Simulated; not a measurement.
# ST12 Si (P4_32_12) with two functionals, pressure 0.3 GPa

Consider Si (space group P4_32_12, No. 96; a = 5.680 Å, c = 6.827 Å; the ST12 structure, a metastable dense form known for germanium and also reported for silicon).

(Cell as relaxed with PBE.)

Levels (PAW): PBE (420 eV, scalar-relativistic without spin-orbit coupling); PBEsol (420 eV, no spin-orbit coupling).

Each level relaxes its own structure.

```tsv
base	PBE	PBEsol
volume per atom	18.36 Å³	17.79 Å³
lattice parameter a	5.680 Å	5.636 Å
```

Modification: cell and atoms relaxed at a pressure of 0.3 GPa.

```
quantity                           PBE   PBEsol
-----------------------------  -------  -------
shortest interatomic distance  2.372 Å  2.358 Å
c/a ratio                        1.200    1.191
```

PBE's shortest interatomic distance lies 0.014 Å above PBEsol's (0.6 %); PBE's c/a ratio lies 0.0095 above PBEsol's. Neither level is exact; PBEsol is the comparison here, not a measurement.

Load acts through the strain it causes; cell and atoms are relaxed under it. Stability against distortions was not tested.
